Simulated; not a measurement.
Start from Gd in the hcp (Mg type) structure (space group P6_3/mmc, No. 194; a = 3.648 Å, c = 5.835 Å; ferromagnetic). Axes: x lies along a and z along c of the hexagonal cell.

Calculations: plane-wave PAW DFT at the PBE level (unnamed code 420 eV), no SOC.

Before the change:

Largest site moment: 7.37 μB
Shortest interatomic distance: 359.8 pm

One thing is altered: a free-standing slab of 2 layers (2 atoms, 1 a layer) is cut normal to the z axis, with 15 Å of vacuum and the in-plane cell held at bulk.

Problem. Predict the new largest site moment.

Solution. The largest site moment decreases by 0.09 μB (7.37 μB → 7.28 μB).

Problem. Predict the new excess energy per area of both faces.

Solution. The excess energy per area of both faces (slab less bulk energy over the cell's area: twice a surface energy) is 1.65 J/m².

Problem. What does the calculation give for the shortest interatomic distance after the change?

Solution. The shortest interatomic distance decreases by 18.6 pm, from 359.8 pm to 341.2 pm.

Other magnetic orders, which the real material may have, were not ruled out. The state of the 4f shell was not checked for lower solutions. The excess energy carries the mismatch between the slab's and the bulk's meshes. Stability against distortions was not tested.
